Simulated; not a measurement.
Related cells compared by their work function (top / bottom face where they differ).

Cell A: a sheet of composition Y2C laid out as two (0001) planes of Y (hcp, P6₃/mmc) with C between them, 3 atoms, hexagonal cell of 3.65 Å (11.6 Å²), symmetry P-3m1, 2.6 Å thick under 16 Å of vacuum, in-plane vectors held at the crystal's; planes from bottom to top: Y | C | Y; foreign atoms, between the Y planes: C bound to 6 Y at 2.48 Å; a model cell; spin state with PBE: run without spin, k-point mesh 15×15×1.
```yaml
crystal:
  lattice:
    - [3.65254, 0.00000, 0.00000]
    - [-1.82627, 3.16319, 0.00000]
    - [0.00000, 0.00000, 18.88510]
  atoms:
    - { symbol: Y, position: [0.33333, 0.66667, 0.56956] }
    - { symbol: C, position: [0.00000, 0.00000, 0.50000] }
    - { symbol: Y, position: [0.66667, 0.33333, 0.43044] }
```

Cell B: a sheet of composition Y2C on the in-plane vectors of Y (hcp, P6₃/mmc) (0001), but not a cut of that crystal, 3 atoms, hexagonal cell of 3.65 Å (11.6 Å²), symmetry P-6m2, 2.9 Å thick under 16 Å of vacuum, so it may be strained; planes from bottom to top: Y | C | Y; foreign atoms: C bound to 6 Y at 2.56 Å; a model cell; spin state with PBE: run without spin, k-point mesh 15×15×1.
```yaml
crystal:
  lattice:
    - [3.65254, 0.00000, 0.00000]
    - [-1.82627, 3.16319, 0.00000]
    - [0.00000, 0.00000, 18.88510]
  atoms:
    - { symbol: Y, position: [0.33333, 0.66667, 0.57678] }
    - { symbol: C, position: [0.00000, 0.00000, 0.50000] }
    - { symbol: Y, position: [0.33333, 0.66667, 0.42322] }
```

Computed with an electronic-structure code (plane waves, PAW), its PAW set soft_1, cutoff 420 eV, 500 eV for r2SCAN. The structures are at rest with PBE, within the held lattices; other levels are single points on them. Neutral cells; Fermi-Dirac smearing of at most 0.10 eV in the solids, energies taken to zero width. The lattices are those relaxed with PBE or held as stated, so at other levels the solids can be strained, which adds to the spread. No correction for cell size. Spin-orbit coupling is left out. A dispersion term ran beside these levels; it doesn't touch the electrons. Vacuum level less Fermi level; the slabs are metallic.

Task: What does r2SCAN give for the work function (top / bottom face where they differ) of each cell (eV)?

Result: 
```json
[
 {"system": "A", "r2SCAN": "3.94"},
 {"system": "B", "r2SCAN": "4.08"}
]
```

With r2SCAN the top face's value of B exceeds that of A by 0.14 eV.

Task: Does the picture change with the functional?

Result: 
| system | PBE |
|---|---|
| A | 3.77 |
| B | 3.90 |

With PBE the top face's value of B exceeds that of A by 0.13 eV.

The program is a first-principles code.
